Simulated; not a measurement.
The parent structure is Mg₂Sn (space group Fm-3m, No. 225; a = 6.747 Å; relaxed with 0.1 eV smearing).

Computed with PBEsol, PAW, 420 eV (no spin-orbit coupling).

Before the change:

The pressure comes out as 0.0 GPa and the band gap is zero.

One thing is altered: every lattice vector is stretched by 0.50 %; the atoms relax in the strained cell.

Question: What does the calculation give for the energy relative to the base after the change?

Answer: The energy goes up by 0.8 meV/atom.

Question: What happens to the pressure?

Answer: The pressure goes from zero to -0.6 GPa.

Question: Estimate the effect on the band gap.

Answer: The band gap remains zero.

No phonon test of stability was made.
